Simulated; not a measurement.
## Migration barriers: interstitial O in quartz-type GeO2, charge state -2

System: interstitial O in quartz-type GeO2 (charge state -2). These are PBE, PAW (plane waves to 420 eV) values and carry that method's errors.

72-site cell at the relaxed PBE lattice, the Γ point alone, smearing 0.01 eV, spin-restricted, no finite-size correction. Energies are static. The host's phase is taken as given; its stability against other phases was not computed. The charge state is imposed; whether it is stable for some Fermi level was not computed. Sites that were not tried may lie lower.

Barriers: single points on a 2×2×2 k-point mesh shifted by half a step along c at the bands' geometries.

```csv
Route,Start site over the lowest site run (eV),Hop (Å),Forward barrier (eV),Backward barrier (eV),Neighbours at the start,Neighbours at the saddle,Saddle order,"Forward, on the band's own sampling (eV)"
"several atoms move together, O the farthest",0.00,2.17,0.43,0.43,"Ge at 1.82, Ge at 1.86 Å",2 Ge at 1.87 Å,"not checked, on a symmetry element",0.44
```

Paths come from CI-NEB runs.  A band can be held on a symmetry element, so unchecked saddle points there may be too high. A further band (several atoms move together, O the farthest, 2.20 Å) gave 0.89 eV forward on its own sampling, 0.89 eV above the lowest site run, but its whole barrier lies in one image, so it is not taken as a result. A further band (several atoms move together, O the farthest, 1.69 Å) gave 0.66 eV forward on its own sampling, 0.66 eV above the lowest site run, but much of the cell moves along it, so it is not taken as a result. 1 more band(s) gave no usable saddle point.
